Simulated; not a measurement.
How a calculation on the (101) slab of NiSi2 (cut from a parent of space group no. 225; 24 atoms in the cell) responds to its settings

```
CELL_PARAMETERS angstrom
      5.41000     0.00000     0.00000
      0.00000     7.65090     0.00000
      0.00000     0.00000    19.73810
ATOMIC_POSITIONS crystal
  Si 0.75909 0.36977 0.45293
  Si 0.23876 0.37704 0.45119
  Si 0.25532 0.11760 0.35874
  Si 0.74802 0.13045 0.35234
  Si 0.73842 0.87618 0.45224
  Si 0.24352 0.88382 0.44923
  Si 0.25076 0.62058 0.35291
  Si 0.74318 0.62459 0.35536
  Si 0.75966 0.87635 0.64594
  Si 0.25820 0.86509 0.64216
  Si 0.24783 0.62872 0.54217
  Si 0.75689 0.61946 0.54915
  Si 0.74363 0.38211 0.64424
  Si 0.26783 0.37664 0.64715
  Si 0.24446 0.13233 0.55096
  Si 0.74805 0.11362 0.54813
  Ni 0.00660 0.63104 0.45029
  Ni 0.49537 0.37466 0.35666
  Ni 0.00583 0.12825 0.45307
  Ni 0.50294 0.87019 0.35738
  Ni 0.00625 0.12666 0.64619
  Ni 0.50391 0.87321 0.54763
  Ni 0.98105 0.62248 0.64284
  Ni 0.49444 0.37916 0.55110
```

Base run A: LDA (PW92), PAW files made with PBE, self-consistent single point.

Its settings: basis.ecutwfc = 30.9 Ry; kpoints.mp_grid.grid = 3 2 1; hamiltonian.xc = lda; hamiltonian.pseudopotentials = {kind: paw} (the program's default PAW files); scf.occupations.method = gaussian; scf.occupations.width = 0.0073 Ry; efield.axis = 3; efield.dipole_correction = true.

The starting cell has typed, rounded lattice constants, without a prior relaxation at this level. The slab is cut from that crystal, and its faces are unrelaxed. Its atoms were displaced at random. Spin polarisation is off. In the base run, forces exceed 1 eV/Å. Without a gap this mesh is coarse (it stands for a supercell whose shortest in-plane vector is 15 Å).

ΔF is the free energy per atom less that of run A. 

```csv
run,change,ΔF (meV/atom),largest force (eV/Å),iterations
A,base,0.00,1.829,13
B,scf.algorithm: default → direct_min,0.00,1.829,12
C,scf.eigensolver.kind: default (the program chose band_cg) → davidson,0.00,1.829,15
D,basis.precision: default → f64,0.00,1.829,13
E,scf.self_checks: default → high,0.00,1.829,13
```

Runs B, C, D, E reached the same state as A (within 1 meV/atom). The fewest iterations to that state were 12 (B); the most were 15.

Keys are those of the program.
